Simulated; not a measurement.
Surface energy of the (322) surface of bcc Mo in its 1x1 cell, outermost plane spacing 0.38 Å in the ideal cut, worked from total energies, which count from the potentials' own zero.

All values below come from PBE (plane waves to 420 eV, PAW).

Model: 28-atom slab, 10.3 Å thick at the start (thin: gaps and levels are the slab's own), 9x4x1 mesh, Fermi-Dirac 0.1 eV, dipole correction, all atoms relaxed; held to the part of the start's symmetry that mesh and held atoms allow; no spin, no spin-orbit, no U.

| quantity | value |
|---|---|
| slab, Mo28 | -138753.0485 eV |
| bulk cell, Mo, on the slab's in-plane mesh | -4956.0210 eV |
| area of one face | 41.193 Å² |

Question: What surface energy follows, as the mean over the slab's two faces?

Answer: the slab holds N = 28 bulk cells, so E(slab) − N·E(bulk) = 15.539 eV. Divided by 2A = 82.39 Å² this is 188.6 meV/Å², and with 1 eV/Å² = 16.02 J/m², γ = 3.02 J/m².
